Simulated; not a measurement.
We consider wurtzite ZnTe (metastable phase), described by r²SCAN (PAW).

Run with plane-wave cutoff 560 eV, 12×12×6 k mesh (along the axes of the cell as run), Fermi–Dirac smearing 0.01 eV, scalar-relativistic PAW data made under PBE.

Computed points:

| V (Å³/atom) | E − E_lowest (meV/atom) |
|---|---|
| 27.440 | 7.62 |
| 28.012 | 1.84 |
| 28.584 | 0.00 |
| 29.156 | 1.69 |
| 29.727 | 6.55 |

Fit the third-order Birch–Murnaghan equation and give B0 and B′.

V0 = 28.585 Å³/atom, B0 = 49.4 GPa, B′ = 4.5 (fit to the energies at full precision).

Shape and atoms are relaxed at each volume.

Note: the bulk modulus comes from volumes at which shape and atoms were relaxed.

Spin–orbit coupling is not included.

The computed numbers hold no vibrational or temperature effects.

Cost on a shared machine: very roughly 10 core-minutes.

The program is a quantum-chemistry and plane-wave code.
